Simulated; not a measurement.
## A computed series for Cd: response to strain

Consider Cd in the hcp (Mg type) structure (space group P6_3/mmc, No. 194; a = 3.0294 Å, c = 5.7589 Å; relaxed with 0.1 eV smearing). Axes: x lies along a and z along c of the hexagonal cell.

Strains are applied to the cell and any free atomic positions relax; under biaxial strain the out-of-plane vector relaxes too.

Level of theory: PBE, spin-orbit coupling left out.

Notes on the quantities. pressure: mean of the normal stresses, compression positive.

```json
[
 {"change": "base", "pressure": "0.0 GPa", "volume per atom": "22.89 Å³", "space group": "P6_3/mmc (No. 194)"},
 {"change": "biaxial strain +0.62 %, plane normal [001], relaxed out of plane", "pressure": "-0.3 GPa", "volume per atom": "22.94 Å³", "space group": "P6_3/mmc (No. 194)"},
 {"change": "biaxial strain +1.18 %, plane normal [001], relaxed out of plane", "pressure": "-0.5 GPa", "volume per atom": "22.99 Å³", "space group": "P6_3/mmc (No. 194)"},
 {"change": "uniaxial strain ε_zz = +0.44 %", "pressure": "-0.1 GPa", "volume per atom": "22.99 Å³", "space group": "P6_3/mmc (No. 194)"},
 {"change": "tensor shear ε_xz = +0.73 %", "pressure": "0.0 GPa", "volume per atom": "22.88 Å³", "space group": "C2/c (No. 15)"}
]
```

Whether these cells are dynamically stable was not tested.
